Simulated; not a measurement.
Short convergence ladders for Li3N (P6/mmm, 4 atoms in the cell)

```
Li3N
1.0
    1.81587    -3.14519     0.00000
    1.81587     3.14519     0.00000
    0.00000     0.00000     3.85065
Li N
3 1
Direct
  0.33333   0.66667   0.00000
  0.66667   0.33333   0.00000
  0.00000   0.00000   0.50000
  0.00000   0.00000   0.00000
```

Base method: PBE (plane waves, PAW).

Base settings: basis.ecutwfc = 30.9 Ry; kpoints.mp_grid.grid = 8 8 7; hamiltonian.xc = pbe; hamiltonian.pseudopotentials = {kind: paw} (the program's default PAW files); scf.occupations.method = fermi_dirac; scf.occupations.width = 0.0007 Ry.

The count of work is k-points × plane waves × bands × iterations; it is no time. Core times come from one kind of shared machine, to one figure; runs under 30 s give none.

**Zone-centre phonons against the cutoff**

In this ladder: scf.occupations.method = fixed; scf.occupations.width = default; phonons.method = dfpt; phonons.dielectric = true; phonons.rigid_motions = translations.

The mesh stays at the base's, so the ladder's end is converged at best in this setting alone.

Negative frequencies stand for imaginary ones: at this level the P6/mmm cell, held by its symmetry, is a saddle point, unstable against one optical mode at Γ. The coarsest cutoff, 15.4 Ry, wrongly makes that mode stable.

Frequencies are those of the unrelaxed cell, without the LO-TO term of polar crystals.

Only quantities that move along the ladder and can be compared are tabulated.

ε∞ and Born charges come from denser meshes that the program picks itself. The largest Born charge is that of N; it is negative, and its magnitude is tabulated.

```csv
basis.ecutwfc,highest zone-centre frequency (cm⁻¹),lowest optical frequency (cm⁻¹),largest Born charge (mean of the diagonal) (e)
15.4 Ry,755.9,27.8,2.478
18.4 Ry,680.5,-78.1,2.351
21.7 Ry,666.9,-75.1,2.395
26.1 Ry,678.7,-69.0,2.428
30.9 Ry,679.4,-67.9,2.435
37.1 Ry,679.6,-67.9,2.438
46.3 Ry,679.6,-68.0,2.438
```

Coarsest basis.ecutwfc that holds the largest Born charge (mean of the diagonal) within 0.05 e of the last step, with all finer ones: 21.7 Ry; the step before is off by 0.087 e.

Coarsest basis.ecutwfc that holds the highest zone-centre frequency within 2 cm⁻¹ of the last step, with all finer ones: 26.1 Ry; the step before is off by 13 cm⁻¹.

Coarsest basis.ecutwfc that holds the lowest optical frequency within 5 cm⁻¹ of the last step, with all finer ones: 26.1 Ry; the step before is off by 7.1 cm⁻¹.

**Zone-centre phonons against the mesh**

In this ladder: scf.occupations.method = fixed; scf.occupations.width = default; phonons.method = dfpt; phonons.dielectric = true; phonons.rigid_motions = translations.

Frequencies are those of the unrelaxed cell, without the LO-TO term of polar crystals.

Only quantities that move along the ladder and can be compared are tabulated.

```tsv
kpoints.mp_grid.grid	highest zone-centre frequency (cm⁻¹)	lowest optical frequency (cm⁻¹)	core time / last (rough)
3 3 3	679.8	-51.0	–
4 4 3	680.3	-59.7	–
4 4 4	678.7	-59.0	–
5 5 4	678.9	-68.3	–
7 7 5	679.5	-68.0	–
10 10 8	679.4	-68.0	0.1
12 12 10	679.4	-68.0	0.2
15 15 13	679.4	-68.0	0.4
19 19 16	679.4	-68.0	1
```

Coarsest kpoints.mp_grid.grid that holds the lowest optical frequency within 2 cm⁻¹ of the last step, with all finer ones: 5 5 4; the step before is off by 9.0 cm⁻¹.

**The size of the supercell around a displaced atom**

On Li3N (P6/mmm, 8 atoms in the cell), and larger cells.

Steps: 2 x 1 x 1 supercell, one Li atom moved by 0.02 angstrom along z; 2 x 2 x 1 supercell, one Li atom moved by 0.02 angstrom along z; and so on, with the mesh thinned in proportion.

Only quantities that move along the ladder and can be compared are tabulated.

```tsv
atoms	largest change of a force by the displacement (eV/Å)	count of work / last	core time / last (rough)
8	0.1753	0.040	–
16	0.1749	0.050	–
32	0.1870	0.15	–
48	0.1867	0.59	0.3
72	0.1866	0.57	0.4
108	0.1872	1.0	1
```

Smallest size that holds the largest change of a force by the displacement within 0.002 eV/Å of the last step, with all finer ones: 32, at 0.15 of the last step's count of work; the step before is off by 0.012 eV/Å.

On the base run: the starting cell has typed, rounded lattice constants, without a prior relaxation at this level. Its lattice was rescaled by up to half a per cent.

Keys are those of the program.
